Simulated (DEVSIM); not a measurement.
Structure: Schottky contact on n-type GaP, at 350 K.

```tsv
layer (left to right)	material	thickness (μm)	Nd (cm⁻³)	τn (s)	τp (s)
1	GaP	11.0	3.6e16	3.2e-7	3.2e-7
```

Left contact: Schottky, work function 4.72 eV, emission velocity 1.6e6 cm/s. Right contact: ohmic. Voltage is applied to the left contact. Recombination: SRH at mid-gap, radiative, Auger. Mobility is μmin + (μ − μmin)/(1 + (N/Nref)^α).

This is a model device: material constants are rounded textbook-type values typed into the input, and sizes, dopings and lifetimes were drawn at random. Values at 300 K; Nc and Nv go as T^1.5, mobilities as T to minus their exponent, the gap by Varshni's rule with the affinity fixed.

```
parameter             GaP
----------------  -------
gap (eV)             2.26
affinity (eV)         3.8
permittivity         11.1
Nc (cm⁻³)          1.8e19
Nv (cm⁻³)          1.9e19
μn (cm²/Vs)           250
μp (cm²/Vs)           150
μn,min                 10
μp,min                 10
Nref,n             4.4e18
Nref,p               1e18
αn                    0.8
αp                   0.85
T exponent of μn      1.6
T exponent of μp     1.98
B (cm³/s)           1e-13
Cn (cm⁶/s)          1e-30
Cp (cm⁶/s)          1e-30
Varshni α (eV/K)  0.00058
Varshni β (K)         372
```

DEVSIM, 1D drift-diffusion, Boltzmann statistics, complete ionisation; no tunnelling, impact ionisation, image-force lowering or self-heating. Metal contacts follow the ideal Schottky-Mott rule: no Fermi-level pinning, no interface dipoles.

Tabulate band edges, carrier densities and field at -20.0 V on the left contact.

Energies count from the Fermi level of the right contact; mesh points crowd at the junctions.

```
x (μm)   Ec (eV)  Ev (eV)  n (cm⁻³)  p (cm⁻³)  field (V/cm)
-------  -------  -------  --------  --------  ------------
0.000     20.920   18.681     21000     < 1e2       -490000
0.01515   20.180   17.941     22000     < 1e2       -480000
0.03729   19.123   16.884     22000     < 1e2       -470000
0.07587   17.349   15.110     24000     < 1e2       -450000
0.1598    13.792   11.552     27000     < 1e2       -400000
0.2754     9.570    7.330     32000     < 1e2       -330000
0.4637     4.373    2.134     49000     < 1e2       -220000
0.8734     0.199   -2.040    3.1e16     < 1e2         -2500
1.438      0.194   -2.045    3.6e16     < 1e2           ≈ 0
2.356      0.194   -2.045    3.6e16     < 1e2           ≈ 0
3.698      0.194   -2.045    3.6e16     < 1e2           ≈ 0
6.695      0.194   -2.045    3.6e16     < 1e2           ≈ 0
8.256      0.194   -2.045    3.6e16     < 1e2           ≈ 0
9.324      0.194   -2.045    3.6e16     < 1e2           ≈ 0
10.14      0.194   -2.045    3.6e16     < 1e2           ≈ 0
10.46      0.194   -2.045    3.6e16     < 1e2           ≈ 0
10.68      0.194   -2.045    3.6e16     < 1e2           ≈ 0
10.81      0.194   -2.045    3.6e16     < 1e2           ≈ 0
10.91      0.194   -2.045    3.6e16     < 1e2           ≈ 0
10.95      0.194   -2.045    3.6e16     < 1e2           ≈ 0
10.98      0.194   -2.045    3.6e16     < 1e2           ≈ 0
11.00      0.194   -2.045    3.6e16     < 1e2           ≈ 0
```
